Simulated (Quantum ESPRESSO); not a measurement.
Input and output of a self-consistent single point for the (001) slab of SrO (cut from a parent of space group no. 225; 4 atoms in the cell) (Quantum ESPRESSO)

Method of the run: PBEsol, GBRV 1.5 ultrasoft (PBESOL) pseudopotentials (plane waves; Quantum ESPRESSO).

Input as run:

```fortran
&CONTROL
    calculation = 'scf',
    prefix = 'scf',
    outdir = './tmp/',
    pseudo_dir = './',
    tprnfor = .true.,
    tstress = .true.,
/
&SYSTEM
    ibrav = 0,
    nat = 4,
    ntyp = 2,
    ecutwfc = 40,
    ecutrho = 200,
    occupations = 'smearing',
    smearing = 'fermi-dirac',
    degauss = 0.0036749,
/
&ELECTRONS
    conv_thr = 1.0d-9,
    mixing_beta = 0.4,
/
ATOMIC_SPECIES
O     15.9990  o_pbesol_v1.2.uspp.F.UPF
Sr    87.6200  sr_pbesol_v1.uspp.F.UPF
ATOMIC_POSITIONS {angstrom}
O    -1.8152140000    1.8152140000    9.5671860144
O     0.0000000000    0.0000000000    7.0000009856
Sr    0.0000000000    0.0000000000    9.5671860144
Sr   -1.8152140000    1.8152140000    7.0000009856
K_POINTS {automatic}
4 4 1  0 0 0
CELL_PARAMETERS {bohr}
   6.8605146352     0.0000000000     0.0000000000
  -6.8605146352     6.8605146352     0.0000000000
   0.0000000000     0.0000000000    31.3074460855
```

Output (repeated stretches shortened):

```
     Message from routine setup:
     using ibrav=0 with symmetry is DISCOURAGED, use correct ibrav instead
     G-vector sticks info
     --------------------
     sticks:   dense  smooth     PW     G-vecs:    dense   smooth      PW
     Sum         749     593    177                70513    50391    8437

     bravais-lattice index     =            0
     lattice parameter (alat)  =       6.8605  a.u.
     unit-cell volume          =    1473.5370 (a.u.)^3
     number of atoms/cell      =            4
     number of atomic types    =            2
     number of electrons       =        32.00
     number of Kohn-Sham states=           20
     kinetic-energy cutoff     =      40.0000  Ry
     charge density cutoff     =     200.0000  Ry
     scf convergence threshold =      1.0E-09
     mixing beta               =       0.4000
     number of iterations used =            8  plain     mixing
     Exchange-correlation= SLA  PW   PSX  PSC
                           (   1   4  10   8   0   0   0)

     crystal axes: (cart. coord. in units of alat)
               a(1) = (   1.000000   0.000000   0.000000 )
               a(2) = (  -1.000000   1.000000   0.000000 )
               a(3) = (   0.000000   0.000000   4.563425 )

     reciprocal axes: (cart. coord. in units 2 pi/alat)
               b(1) = (  1.000000  1.000000 -0.000000 )
               b(2) = (  0.000000  1.000000  0.000000 )
               b(3) = (  0.000000 -0.000000  0.219134 )

     ./o_pbesol_v1.2.uspp.F.UPF
     Pseudo is Ultrasoft + core correction, Zval =  6.0
     Using radial grid of  737 points,  5 beta functions with:
     Q(r) pseudized with  8 coefficients,  rinner =    0.900   0.900   0.900
                                                       0.900   0.900

     ./sr_pbesol_v1.uspp.F.UPF
     Pseudo is Ultrasoft + core correction, Zval = 10.0
     Using radial grid of  883 points,  6 beta functions with:
     Q(r) pseudized with  6 coefficients,  rinner =    1.400   1.400   1.400
                                                       1.400   1.400

     atomic species   valence    mass     pseudopotential
     O                 6.00    15.99900     O ( 1.00)
     Sr               10.00    87.62000     Sr( 1.00)

     16 Sym. Ops., with inversion, found ( 8 have fractional translation)

   Cartesian axes

     site n.     atom                  positions (alat units)
         1        O      tau(   1) = (  -0.5000000   0.5000000   2.6352777  )
         2        O      tau(   2) = (   0.0000000   0.0000000   1.9281476  )
         3        Sr     tau(   3) = (   0.0000000   0.0000000   2.6352777  )
         4        Sr     tau(   4) = (  -0.5000000   0.5000000   1.9281476  )

     number of k points=     6  Fermi-Dirac smearing, width (Ry)=  0.0037
                       cart. coord. in units 2pi/alat
        k(    1) = (   0.0000000   0.0000000   0.0000000), wk =   0.1250000
        k(    2) = (   0.0000000   0.2500000   0.0000000), wk =   0.5000000
        k(    3) = (   0.0000000  -0.5000000   0.0000000), wk =   0.2500000
        k(    4) = (   0.2500000   0.2500000   0.0000000), wk =   0.5000000
        k(    5) = (   0.2500000   0.5000000   0.0000000), wk =   0.5000000
        k(    6) = (  -0.5000000  -0.5000000   0.0000000), wk =   0.1250000

     Dense  grid:    70513 G-vectors     FFT dimensions: (  32,  48, 144)

     Smooth grid:    50391 G-vectors     FFT dimensions: (  27,  40, 128)

     Initial potential from superposition of free atoms

     starting charge      31.9385, renormalised to      32.0000

     negative rho (up, down):  1.256E-01 0.000E+00

     Self-consistent Calculation

     iteration #  1     ecut=    40.00 Ry     beta= 0.40
     Davidson diagonalization with overlap
     ethr =  1.00E-02,  avg # of iterations =  2.0

     negative rho (up, down):  1.266E-01 0.000E+00

     total energy              =    -204.50480661 Ry
     estimated scf accuracy    <       1.89452704 Ry

     iteration #  2     ecut=    40.00 Ry     beta= 0.40
     Davidson diagonalization with overlap
     ethr =  5.92E-03,  avg # of iterations =  2.0

     negative rho (up, down):  1.280E-01 0.000E+00

     total energy              =    -204.98920177 Ry
     estimated scf accuracy    <       0.38857229 Ry

     iteration #  3     ecut=    40.00 Ry     beta= 0.40
     Davidson diagonalization with overlap
     ethr =  1.21E-03,  avg # of iterations =  2.0

     negative rho (up, down):  1.302E-01 0.000E+00

     total energy              =    -205.03075233 Ry
     estimated scf accuracy    <       0.03463878 Ry

   [... 8 blocks of this kind left out ...]

     iteration # 12     ecut=    40.00 Ry     beta= 0.40
     Davidson diagonalization with overlap
     ethr =  3.42E-12,  avg # of iterations =  3.5

     negative rho (up, down):  1.307E-01 0.000E+00

     total energy              =    -205.03412495 Ry
     estimated scf accuracy    <          2.0E-09 Ry

     iteration # 13     ecut=    40.00 Ry     beta= 0.40
     Davidson diagonalization with overlap
     ethr =  3.42E-12,  avg # of iterations =  3.0

     negative rho (up, down):  1.307E-01 0.000E+00

     End of self-consistent calculation

          k = 0.0000 0.0000 0.0000 (  6255 PWs)   bands (ev):

   -32.7846 -32.6963 -15.6727 -15.3518 -14.6622 -14.6622 -14.4783 -14.4783
   -14.4245 -14.2477  -0.8276  -0.8043  -0.1253  -0.1253  -0.0621  -0.0621
     2.3730   3.0695   3.5016   3.7115

          k = 0.0000 0.2500 0.0000 (  6264 PWs)   bands (ev):

   -32.7484 -32.6856 -16.0810 -16.0332 -14.9443 -14.7115 -14.5872 -14.4553
   -13.5723 -13.5083  -1.2307  -1.2072  -0.7831  -0.6958  -0.6384  -0.6223
     3.1630   3.6938   4.4927   4.9065

   [... 4 blocks of this kind left out ...]

     the Fermi energy is     1.2364 ev

!    total energy              =    -205.03412495 Ry
     estimated scf accuracy    <          1.1E-10 Ry
     smearing contrib. (-TS)   =      -0.00000000 Ry
     internal energy E=F+TS    =    -205.03412495 Ry

     The total energy is F=E-TS. E is the sum of the following terms:
     one-electron contribution =    -767.63175451 Ry
     hartree contribution      =     391.29624467 Ry
     xc contribution           =     -50.82517200 Ry
     ewald contribution        =     222.12655690 Ry

     convergence has been achieved in  13 iterations

     negative rho (up, down):  1.307E-01 0.000E+00

     Forces acting on atoms (cartesian axes, Ry/au):

     atom    1 type  1   force =     0.00000000    0.00000000   -0.02414144
     atom    2 type  1   force =     0.00000000    0.00000000    0.02414144
     atom    3 type  2   force =     0.00000000    0.00000000   -0.00189962
     atom    4 type  2   force =     0.00000000    0.00000000    0.00189962

     Total force =     0.034247     Total SCF correction =     0.000012

     negative rho (up, down):  1.307E-01 0.000E+00
          total   stress  (Ry/bohr**3)                   (kbar)     P=      -20.30
  -0.00016359   0.00000000   0.00000000          -24.06        0.00        0.00
   0.00000000  -0.00016359   0.00000000            0.00      -24.06        0.00
   0.00000000   0.00000000  -0.00008679            0.00        0.00      -12.77

   JOB DONE.
```

The run converged in 13 iterations.

The starting cell has typed, rounded lattice constants, without a prior relaxation at this level. The slab is cut from that crystal, and its faces are unrelaxed. Its lattice was rescaled by up to half a per cent. Spin polarisation is off, though cut faces can carry moments; a gap of a slab can lie between surface states.
